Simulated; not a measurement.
```
CELL_PARAMETERS angstrom
      4.06417     0.00000     0.00000
      0.00000     4.06417     0.00000
      0.00000     0.00000    11.39750
ATOMIC_POSITIONS crystal
  Mg 0.00000 0.00000 0.00994
  S  0.50000 0.00000 0.13317
  Zn 0.50000 0.50000 0.24591
  Se 0.00000 0.50000 0.37079
  Zn 0.00000 0.00000 0.49611
  Se 0.50000 0.00000 0.62109
  Zn 0.50000 0.50000 0.74681
  Se 0.00000 0.50000 0.87172
```

Computed with PBE (plane waves to 420 eV, PAW). Scalar-relativistic, without spin–orbit coupling; PBE gaps are too small against experiment. Its k-point mesh 6×6×2, Fermi–Dirac width 0.01 eV.

This cell holds two materials in layers. Name them, and give its gap.

A (001) superlattice of 1 double layers of MgS and 3 of ZnSe (both in the zinc blende type), in-plane lattice that of GaAs; the cell holds Mg1S1Zn3Se3; its two interfaces are unlike, and offsets are their mean (MgS held in this type, which need not be the stable form).
* **strain of bulk MgS held on this lattice, in plane and along the normal**: +0.87 %, then -1.25 %
* **PBE gap of the superlattice over the mesh and listed points off it**: 1.52 eV
